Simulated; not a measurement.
BiOF, pressure series

The reference is BiOF (space group P4/nmm, No. 129).

```yaml
crystal:
  lattice:
    - [3.73665, 0.00000, 0.00000]
    - [0.00000, 3.73665, 0.00000]
    - [0.00000, 0.00000, 6.16274]
  atoms:
    - { symbol: Bi, position: [0.00000, 0.50000, 0.78984] }
    - { symbol: Bi, position: [0.50000, 0.00000, 0.21016] }
    - { symbol: O, position: [0.00000, 0.00000, 0.00000] }
    - { symbol: O, position: [0.50000, 0.50000, 0.00000] }
    - { symbol: F, position: [0.50000, 0.00000, 0.64945] }
    - { symbol: F, position: [0.00000, 0.50000, 0.35055] }
```

Cell and atoms are relaxed at each pressure.

Computed with plane-wave PAW DFT at the PBEsol level (unnamed code 420 eV), without spin-orbit coupling.

| pressure (GPa) | volume per atom (Å³/atom) |
|---|---|
| -2 | 14.641 |
| -1 | 14.484 |
| 0 | 14.341 |
| 0.7 | 14.245 |
| 1.5 | 14.141 |
| 3 | 13.957 |
| 5 | ? |
| 10 | 13.242 |

Problem. Fit the third-order Birch–Murnaghan form P(V) = (3B₀/2)[(V₀/V)^(7/3) − (V₀/V)^(5/3)]·[1 + (3/4)(B₀′ − 4)((V₀/V)^(2/3) − 1)] (squares taken in P) to the rows shown and predict the withheld row.

Solution. Least squares on the printed values gives V₀ = 14.342 Å³/atom, B₀ = 103 GPa, B₀′ = 5.0; this predicts 13.729 Å³/atom, and the run gives 13.731 Å³/atom, 0.002 higher.

Load acts through the strain it causes; cell and atoms are relaxed under it. Stability against distortions was not tested. No other phases were tried under pressure.
